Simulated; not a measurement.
## Zr₂Si (I4/mcm, No. 140, 6 atoms in the cell; start mp-1278)

Computed with PBEsol (plane waves, PAW).

Run with plane-wave cutoff 500 eV, 10×10×10 k mesh, Fermi–Dirac smearing 0.05 eV, scalar-relativistic PAW data made under PBE.

Cell (relaxed at this level):

```cif
data_Si2Zr4
_chemical_formula_sum 'Zr4 Si2'
_space_group_name_H-M_alt 'P 1'
_space_group_IT_number 1
_cell_length_a 5.32947
_cell_length_b 5.32947
_cell_length_c 5.32947
_cell_angle_alpha 104.145
_cell_angle_beta 104.145
_cell_angle_gamma 120.746
loop_
_space_group_symop_operation_xyz
  'x, y, z'
loop_
_atom_site_label
_atom_site_type_symbol
_atom_site_fract_x
_atom_site_fract_y
_atom_site_fract_z
_atom_site_occupancy
Zr1 Zr 0.15768 0.65768 0.81536 1
Zr2 Zr 0.84232 0.34232 0.18464 1
Zr3 Zr 0.65768 0.84232 0.50000 1
Zr4 Zr 0.34232 0.15768 0.50000 1
Si1 Si 0.75000 0.75000 0.00000 1
Si2 Si 0.25000 0.25000 0.00000 1
```

```yaml
band_gap: zero (no gap)
```

Note: the relaxation could not lower the start's symmetry, so the cell can be a saddle point above a distorted one.

Spin–orbit coupling is not included.

Static lattice: no zero-point or thermal effects.

A start named mp-… is a Materials Project structure, which need not be a measured phase.
